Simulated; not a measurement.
## How the band gap of SiGe (model structure, Pmma, No. 51, 4 atoms in the cell) moves with the method

No measured value is used here.

| level (code) | value (eV) | cell (Å³/atom) |
|---|---|---|
| LDA | 0.26 (indirect) | 20.81 |
| PBEsol | 0.28 (indirect) | 21.29 |
| r²SCAN | ___ | 21.36 |
| r²SCAN+rVV10 | 0.54 (indirect) | 21.20 |
| G0W0@PBEsol+SOC | 0.80 | 21.30 |

What belongs in the gaps?


- r²SCAN, value (eV): 0.59 (indirect)

Computed values are for a static lattice. Levels without +SOC have no spin–orbit coupling; where heavier elements are present it shifts gaps, mostly down, and can invert bands.  G0W0@PBEsol+SOC: filled d or f shells below the valence bands can shift G0W0 gaps through exchange with them, which wasn't tested here. G0W0@PBEsol+SOC: spin–orbit coupling enters as the shift of the gap found with a semilocal functional. G0W0@PBEsol+SOC: a quasiparticle level at a band edge is in doubt. Values are at the level's own relaxed cell, but G0W0@PBEsol+SOC is at a cell with nearly the PBEsol volume and another shape (c = 5.47 Å against 5.54 Å, with a and b longer). This strain can shift the gap too, so the step from PBEsol to G0W0 isn't the method's alone. Cutoffs differ between the levels. The program's density-functional and Hartree–Fock values are scalar-relativistic unless marked +SOC, with PAW data made under PBE.

A model structure was made by putting elements into a prototype or built by hand; it is no filed structure, need not be a known phase, and can be a saddle point held by its symmetry.
